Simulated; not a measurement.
LiF, response to strain

The parent structure is LiF in the rock salt structure (space group Fm-3m, No. 225).

```
LiF
1.0
    0.00000     2.03401     2.03401
    2.03401     0.00000     2.03401
    2.03401     2.03401     0.00000
Li F
1 1
Direct
  0.00000   0.00000   0.00000
  0.50000   0.50000   0.50000
```

Cartesian axes are those of the cell as printed.

Strains are applied to the cell and any free atomic positions relax; under biaxial strain the out-of-plane vector relaxes too.

Level of theory: PBE, no SOC.

Candidates:
(a) biaxial strain +2.00 %, plane normal [001], relaxed out of plane
(b) biaxial strain −2.50 %, plane normal [001], relaxed out of plane
(c) biaxial strain +1.50 %, plane normal [001], relaxed out of plane
(d) biaxial strain −1.50 %, plane normal [001], relaxed out of plane

Notes on the quantities. in-plane stress: mean in-plane stress (compression positive).

Task: Order them by in-plane stress, lowest first.

Result: (a) biaxial strain +2.00 %, plane normal [001], relaxed out of plane (-2.0 GPa), (c) biaxial strain +1.50 %, plane normal [001], relaxed out of plane (-1.6 GPa), (d) biaxial strain −1.50 %, plane normal [001], relaxed out of plane (+1.9 GPa), (b) biaxial strain −2.50 %, plane normal [001], relaxed out of plane (+3.4 GPa)

No phonon test of stability was made.
